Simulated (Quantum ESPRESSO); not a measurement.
The steps of a band-structure calculation for a (101) slab of Mg7Zn (cut from a parent of space group no. 187; 16 atoms in the cell) with Quantum ESPRESSO.

Computed with PBEsol, PseudoDojo standard norm-conserving (PBESOL) pseudopotentials (plane waves; Quantum ESPRESSO 7.5).

Step 1 (scf):

```fortran
&CONTROL
 calculation = 'scf',
 prefix = 'pwscf',
 outdir = './work',
 pseudo_dir = './',
 tprnfor = .true.,
 tstress = .true.,
/
&SYSTEM
 ibrav = 0,
 nat = 16,
 ntyp = 2,
 ecutwfc = 85,
 occupations = 'smearing',
 smearing = 'cold',
 degauss = 0.0073499,
/
&ELECTRONS
 conv_thr = 1.0d-10,
 mixing_beta = 0.3,
/
ATOMIC_SPECIES
Mg    24.3050  Mg.upf
Zn    65.3800  Zn.upf
CELL_PARAMETERS {angstrom}
   6.318976000     0.000000000     0.000000000
   3.159488000     7.387163000     0.000000000
   0.000000000     0.000000000    16.715200000
ATOMIC_POSITIONS {crystal}
Mg    0.556384500    0.246145000    0.372864000
Mg    0.944149000    0.971351000    0.482310000
Mg    0.443414000    0.971351000    0.482310000
Mg    0.456996500    0.931296000    0.299129000
Mg    0.970621500    0.931296000    0.299129000
Mg    0.854743000    0.649428000    0.411386000
Mg    0.352250500    0.654413000    0.409400000
Mg    0.330775000    0.697364000    0.591426000
Mg    0.718539500    0.422570000    0.700871000
Mg    0.217804500    0.422570000    0.700871000
Mg    0.231387500    0.382514000    0.517690000
Mg    0.745012500    0.382514000    0.517690000
Mg    0.629133500    0.100647000    0.629948000
Mg    0.126641500    0.105631000    0.627961000
Zn    0.056519000    0.245876000    0.372972000
Zn    0.830909500    0.697095000    0.591533000
K_POINTS {automatic}
1 1 1  0 0 0
```

Step 2 (bands):

```fortran
&CONTROL
 calculation = 'bands',
 prefix = 'pwscf',
 outdir = './work',
 pseudo_dir = './',
 verbosity = 'high',
/
&SYSTEM
 ibrav = 0,
 nat = 16,
 ntyp = 2,
 ecutwfc = 85,
 occupations = 'smearing',
 smearing = 'cold',
 degauss = 0.0073499,
 nbnd = 104,
/
&ELECTRONS
 conv_thr = 1.0d-10,
 startingwfc = 'random',
 diago_thr_init = 1.0d-6,
/
ATOMIC_SPECIES
Mg    24.3050  Mg.upf
Zn    65.3800  Zn.upf
CELL_PARAMETERS {angstrom}
   6.318976000     0.000000000     0.000000000
   3.159488000     7.387163000     0.000000000
   0.000000000     0.000000000    16.715200000
ATOMIC_POSITIONS {crystal}
Mg    0.556384500    0.246145000    0.372864000
Mg    0.944149000    0.971351000    0.482310000
Mg    0.443414000    0.971351000    0.482310000
Mg    0.456996500    0.931296000    0.299129000
Mg    0.970621500    0.931296000    0.299129000
Mg    0.854743000    0.649428000    0.411386000
Mg    0.352250500    0.654413000    0.409400000
Mg    0.330775000    0.697364000    0.591426000
Mg    0.718539500    0.422570000    0.700871000
Mg    0.217804500    0.422570000    0.700871000
Mg    0.231387500    0.382514000    0.517690000
Mg    0.745012500    0.382514000    0.517690000
Mg    0.629133500    0.100647000    0.629948000
Mg    0.126641500    0.105631000    0.627961000
Zn    0.056519000    0.245876000    0.372972000
Zn    0.830909500    0.697095000    0.591533000
K_POINTS {crystal_b}
5
  0.00000000   0.00000000   0.00000000   6  ! G
 -0.59146355  -0.29573178   0.00000000   5  ! X
 -0.40853645  -0.70426822   0.00000000   4  ! A1
  0.00000000  -0.50000000   0.00000000   4  ! Y
  0.00000000   0.00000000   0.00000000   1  ! G
```

Step 3 (bands.x):

```fortran
&BANDS
 prefix = 'pwscf',
 outdir = './work',
 filband = 'bands.dat',
 lsym = .false.,
/
```

Output of bands (abridged):

```
     Atomic positions and unit cell read from directory:
     ./work/pwscf.save/
     G-vector sticks info
     --------------------
     sticks:   dense  smooth     PW     G-vecs:    dense   smooth      PW
     Sum        4507    4507   1201               557299   557299   76823

     bravais-lattice index     =            0
     lattice parameter (alat)  =      11.9411  a.u.
     unit-cell volume          =    5265.4145 (a.u.)^3
   [... lines left out ...]
    -1.1127  -0.9313  -0.9102  -0.8602  -0.6142  -0.3702   0.2320   0.2668
     0.5027   0.6411   0.6865   1.3778   1.7558   2.0299   2.2732   2.5387
     2.8962   3.0054   3.5210   3.5976   3.7988   3.9379   4.1222   4.2113

          k =-0.0986-0.0000 0.0000 ( 69735 PWs)   bands (ev):

  -124.4324-124.3763 -78.7741 -78.7414 -78.7318 -78.7052 -78.6815 -78.6400
   -74.9305 -74.9295 -74.8916 -74.8905 -74.4578 -74.4544 -74.4358 -74.4347
   -74.4254 -74.4242 -74.3969 -74.3371 -74.2850 -74.2292 -41.9180 -41.9163
   -41.9003 -41.8986 -41.8804 -41.8786 -41.8642 -41.8624 -41.8495 -41.8322
   -41.8042 -41.7861 -41.4694 -41.4541 -41.4209 -41.4145 -41.4125 -41.4115
   -41.4077 -41.4061 -41.4016 -41.4011 -41.3958 -41.3954 -41.3949 -41.3845
   -41.3823 -41.3809 -41.3763 -41.3717 -41.3682 -41.3525 -41.3455 -41.3241
   -41.2900 -41.2833 -41.2665 -41.2326 -41.2311 -41.2303 -41.1850 -41.1785
    -5.6863  -5.6761  -5.6356  -5.6235  -5.6208  -5.6143  -5.6099  -5.5872
    -5.5385  -5.5320  -5.4356  -4.0435  -2.9160  -2.5159  -2.2292  -1.8927
    -1.6614  -1.2395  -0.6354  -0.4059  -0.3313  -0.2530  -0.2084  -0.0619
     0.7023   0.9453   1.2076   1.4104   1.6370   1.8160   1.9005   3.0158
     3.0486   3.2931   3.3278   3.4399   3.5844   3.6413   3.8207   3.9477

   [... 18 blocks of this kind left out ...]
```

Output of bands.x (abridged):

```
     Reading xml data from directory:

     ./work/pwscf.save/

     G-vector sticks info
     --------------------
     sticks:   dense  smooth     PW     G-vecs:    dense   smooth      PW
     Sum        4507    4507   1201               557299   557299   76823

     Reading collected, re-writing distributed wavefunctions
     high-symmetry point:  0.0000 0.0000 0.0000   x coordinate   0.0000
     high-symmetry point: -0.5915-0.0000 0.0000   x coordinate   0.5915
     high-symmetry point: -0.4085-0.4277 0.0000   x coordinate   1.0566
     high-symmetry point:  0.0000-0.4277 0.0000   x coordinate   1.4652
     high-symmetry point:  0.0000 0.0000 0.0000   x coordinate   1.8929

     Plottable bands (eV) written to file bands.dat.gnu
     Bands written to file bands.dat

   JOB DONE.
```

The starting cell comes from a database of computed structures (which also holds hypothetical and non-ambient phases and stackings), without a prior relaxation at this level. The slab is cut from that crystal, and its faces are unrelaxed. Its lattice was rescaled in the plane by a random factor within 2.5 % of one. The two faces of this cut differ, and no dipole correction was used. The density was made self-consistent at the Γ point alone, which is too coarse for a metal in so small a cell, so the band energies aren't converged; a denser in-plane mesh is needed in step 1.
